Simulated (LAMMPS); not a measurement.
Melts of CdTe (zinc blende) with 25 % of Cd sites Hg cooled to 300 K at several rates.

Computed with classical MD, pair style sw, file CdTeZnSeHgS0.sw; code LAMMPS.

```
cooling rate (K/s)  energy above the crystal  state                  density  coordination number of Cd by Te        rough cost
------------------  ------------------------  -----  -----------------------  -------------------------------  ----------------
1e+12                          0.173 eV/atom  glass  6.22 g/cm³ (one sample)         3.86 (counted to 3.54 Å)   30 core-minutes
1e+13                          0.216 eV/atom  glass  6.22 g/cm³ (one sample)         3.81 (counted to 3.50 Å)    4 core-minutes
1e+14                          0.250 eV/atom  glass  6.26 g/cm³ (one sample)         3.73 (counted to 3.46 Å)  2.9 core-minutes
```

Costs are rough and include melting and analysis.

Caution: the real alloy is a solid solution that melts over a range of temperatures, not congruently, and loses mercury when open.
